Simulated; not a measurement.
Given:

```yaml
crystal:
  lattice:
    - [3.67342, 0.00000, 0.00000]
    - [0.00000, 3.67342, 0.00000]
    - [0.00000, 0.00000, 17.59750]
  atoms:
    - { symbol: O, position: [0.25000, 0.75000, 0.43345] }
    - { symbol: Sr, position: [0.75000, 0.25000, 0.42816] }
    - { symbol: O, position: [0.75000, 0.25000, 0.56655] }
    - { symbol: Sr, position: [0.25000, 0.75000, 0.57184] }
```

No spin polarisation.

The values are results of PBE/PAW, without spin-orbit coupling, not measurements. Settings: 9×9×1 k-points, 0.05 eV Fermi–Dirac smearing. The cell is a slab with vacuum along z.

What is the computed valence-band top at Γ (three highest levels, from the VBM)?

0.00, 0.00, -0.15 eV.

What is the computed band gap?

2.14 eV.

Estimate the gap character.

Direct at Γ.

What is the computed layer's space group (with vacuum)?

P4/nmm (No. 129).

Whether these cells are dynamically stable was not tested. The cell was made from SrO in the rock salt structure (space group Fm-3m, No. 225) by this change: a free-standing slab of 2 layers (4 atoms, 2 a layer) is cut normal to the z axis, with 15 Å of vacuum and the in-plane cell held at bulk.
